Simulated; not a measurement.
Neutral impurities on the Ru site of hcp Ru: relaxed bond lengths against the impurity's covalent radius (Cordero's table). All values below come from PBE, PAW (plane waves to 420 eV). Cell and caveats: 48-site cell; 4×4×4 shifted k-points; no spin–orbit coupling; no Hubbard U; not converged in cell size; the relaxation kept the symmetry of the starting site.

| impurity | x: covalent radius (Å) | y: mean distance to the eight nearest of the twelve neighbours (Å) |
|---|---|---|
| B | 0.84 | 2.63 |
| S | 1.05 | 2.69 |
| Mn | 1.39 | 2.66 |
| Sn | 1.39 | 2.74 |
| Re | 1.51 | 2.68 |
| Hf | 1.75 | 2.73 |
| In | 1.42 | ? |

Problem. Fit a straight line to the 6 complete rows and predict the last.

Solution. Means: x = 1.322, y = 2.688; Sxx = 0.5341, Sxy = 0.0455. Slope 0.0455 / 0.5341 = 0.09, intercept 2.688 − 0.09 × 1.322 = 2.57 Å; the rows scatter by 0.03 Å about the line, and R² = 0.45, a weak trend. Prediction: 2.57 + 0.09 × 1.42 = 2.70 Å. The calculation gave 2.75 Å, 0.05 Å above the line, within twice its scatter.
